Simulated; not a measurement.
Amorphous Zr16O32

It comes from a melt-quench run on a machine-learned potential (CHGNet), relaxed afterwards by DFT. O atoms were pushed apart under 1.9 Å during the dynamics, to hinder bonds among them. It is the lowest in DFT energy of 2 quenches. It is a model cell: composition and starting density were chosen by hand, and all elements were melted together. No dispersion term was used.

Methods: PBE, scalar-relativistic without spin-orbit coupling; HSE06, scalar-relativistic without spin-orbit coupling. Geometry, pressure, stress and energy are those of the PBE run. Its sampling: a 2×2×2 Γ-centred mesh; Fermi-Dirac width 0.02 eV; no spin polarisation. Other functionals are single points at the zone centre (r2SCAN at 500 eV; exact exchange cut at the cell's faces), free to take moments where seeds were set. At PBE the levels at the filled edge of the gap are localised (band-tail or defect states).

- Number of atoms in the cell: 48
- Density (volume relaxed, without dispersion): 5.35 g/cm^3
- Volume per atom: 12.75 Å³
- Pressure on a 2×2×2 Γ-centred mesh: -0.08 GPa
- Largest force and stress component on that mesh (the relaxation ran on one k-point at (1/4, 1/4, 1/4)): 0.03 eV/Å and 3.7 GPa
- Energy relative to monoclinic ZrO2 (lowest mix at this level among the phases computed, not always the ambient ones): 0.179 eV/atom
- Level gap on a 2×2×2 Γ-centred mesh (PBE): 3.63 eV
- Level gap at the zone centre (PBE): 3.72 eV
- Level gap at the zone centre (HSE06): 5.28 eV

Bonds are counted up to Zr-Zr 3.41 Å, Zr-O 2.72 Å, O-O 1.58 Å. Two cations that share two anions don't count as bonded, nor two that share one unless they lie closer than Zr-Zr 3.32 Å.

The mean coordination of Zr by anions is 6.62 (1 with 5, 4 with 6, 11 with 7) and the mean coordination of O is 3.31 (23 with 3, 8 with 4, 1 with 5). The mean Zr-O bond is 2.183 Å (spread 0.148 Å, 106 counted) and the bond angle at Zr is mean 101.6°, spread 29.3°.

Its density started from a set value of 4.99 g/cm³. Cooling (nominally 480 K/ps over its main leg) ran many orders faster than in experiment, which tends to leave more defects and strain. Values belong to this one cell and scatter from quench to quench. The volume was free in the relaxation, at fixed shape. Stress components on the final sampling reach 3.7 GPa.
